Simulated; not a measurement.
NiAs-type CoSb, enthalpy of formation

Reference value: -0.217 ± 0.04 eV/atom (measured, 298 K, copied from a table, unchecked, no zero-point or thermal correction; as tabulated in Wang et al. (2021), doi:10.1038/s41598-021-94550-5).

| level (code) | value (eV/atom) | difference (eV/atom) |
|---|---|---|
| LDA | -0.247 | -0.030 |
| PBE | -0.136 | +0.081 |
| PBEsol | -0.206 | +0.011 |
| r²SCAN | -0.034 | +0.183 |

Nearest, and too close to rank with a margin of 0.050 eV/atom (twice that across the reference) picked here for doubts on the reference and the settings, and for temperature and zero-point motion: PBEsol (+0.011 eV/atom), LDA (-0.030 eV/atom). Farthest off: r²SCAN (+0.183 eV/atom).

The measured value isn't corrected to a static lattice, so vibrations enter the comparison.  Density-functional levels without +SOC have no spin–orbit coupling, which shifts binding energies of heavy elements. PBE: an element that serves as reference relaxed to a cell well above its measured volume. CoSb was run without spin polarisation and hcp Co as a ferromagnet, so a magnetic state of CoSb can have been missed. Each level is taken at its own relaxed cell. Cutoffs differ between the levels. The program's density-functional and Hartree–Fock values are scalar-relativistic unless marked +SOC, with PAW data made under PBE.

Differences are worked out from the printed values.

The program is a quantum-chemistry and plane-wave code.
